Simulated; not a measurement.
**silicon (1 1 1) on zinc-blende GaP (1 1 1) (film strained to the substrate, started from cuts of the bulks and a machine-learned relaxation; metallic at this level, with no gap by band count; slabs Ga5P5 and Si8, both on their formulas)**

A periodic stack without vacuum, silicon (1 1 1) on zinc-blende GaP (1 1 1) (film strained to the substrate, started from cuts of the bulks and a machine-learned relaxation; metallic at this level, with no gap by band count; slabs Ga5P5 and Si8, both on their formulas): substrate slab Ga5P5, film Si8, surface cells [[0, 1], [-1, 0]] and [[0, -1], [1, 0]], film strained by +0.7 and +0.7 %, outermost planes P/Ga and Si/Si as cut. GaP is cut through its Ga–P double layers, which is not its usual termination: its outermost atoms keep only one bond to their own slab.

The start was prepared with a machine-learned potential, and the result is one local minimum, with the in-plane cell held and forces under 0.04 eV/Å; the film can end far from its bulk form.

Values marked by level come from PBE (plane waves to 420 eV, PAW); HSE06 (plane waves to 420 eV, PAW). Geometries and values that name no level are of the first. Scalar-relativistic, without spin–orbit coupling; PBE gaps are too small against experiment. Its k-point mesh 7×7×1, Fermi–Dirac width 0.05 eV. HSE06 ran on meshes of its own (6×6×6, 3×3×5); its edges and gaps are taken over the mesh and over extra points off it, mostly where PBE has its edges.

| Quantity | Result |
|---|---|
| interface area | 13.1 Å² |
| period | 28.71 Å |
| heights between the nearest atoms of the two slabs at the two interfaces | 1.56 and 1.29 Å |
| Ga–Si contacts across the interfaces within 1.22 times the sum of covalent radii | 3, mean 2.74 Å |
| P–Si contacts across the interfaces within 1.22 times the sum of covalent radii | 2, mean 2.40 Å |
| two interfaces | unlike, so that offsets are their mean |
| valence offset, film less substrate (PBE) | +0.36 eV |
| valence offset, film less substrate (HSE06 edges on the PBE line-up) | +0.46 eV |
| conduction offset (HSE06 edges on the PBE line-up) | -0.76 eV |
| spin-polarised check at this geometry | falls back to no moment |

```
Ga5P5Si8
1.0
    3.89421     0.00011    -0.01165
   -1.94706     3.37214     0.05113
   -0.08518     0.95033    28.72382
Ga P Si
5 5 8
Direct
  0.85155   0.17612   0.10844
  0.17601   0.81407   0.21944
  0.49007   0.43485   0.33012
  0.80526   0.05688   0.44094
  0.12697   0.68822   0.55408
  0.93005   0.33604   0.02668
  0.18329   0.83653   0.13644
  0.50494   0.46961   0.24714
  0.81912   0.09054   0.35775
  0.13418   0.71239   0.46902
  0.44476   0.31884   0.64172
  0.78254   0.99750   0.60854
  0.09485   0.60978   0.75146
  0.43227   0.28698   0.72443
  0.74399   0.89989   0.86131
  0.08066   0.57530   0.83419
  0.37038   0.18986   0.98184
  0.72137   0.83834   0.94376
```
